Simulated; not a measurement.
AlN: response to strain

The parent structure is AlN in the zinc blende structure (space group F-43m, No. 216; a = 4.3423 Å). Axes: x, y, z lie along the cube axes.

Strains are applied to the cell and any free atomic positions relax; under biaxial strain the out-of-plane vector relaxes too.

Calculations: unnamed code, LDA, PAW, cutoff 420 eV, no SOC.

Candidates:
(a) biaxial strain −2.08 %, plane normal [111], relaxed out of plane
(b) biaxial strain −0.83 %, plane normal [111], relaxed out of plane
(c) biaxial strain +2.50 %, plane normal [111], relaxed out of plane

Q: Order them by out-of-plane strain, highest first.

A: (a) biaxial strain −2.08 %, plane normal [111], relaxed out of plane (+0.78 %), (b) biaxial strain −0.83 %, plane normal [111], relaxed out of plane (+0.31 %), (c) biaxial strain +2.50 %, plane normal [111], relaxed out of plane (-0.91 %)

Whether these cells are dynamically stable was not tested. This is not the structure that AlN has at room temperature and ambient pressure.
